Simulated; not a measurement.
System: rock-salt LuN. Method: rVV10 (PAW).

Run with plane-wave cutoff 500 eV, scalar-relativistic PAW data made under PBE.

Computed at the level's own relaxed cell.

### Question
Estimate the volume per atom and lattice constant a that the calculation returns.

### Answer

* **volume per atom**: 13.68 Å³/atom
* **lattice constant a**: 4.784 Å

Spin–orbit coupling is not included.

The computed numbers hold no vibrational or temperature effects.

Computing time: roughly 28 core-seconds.

The program is a code for electronic structure.
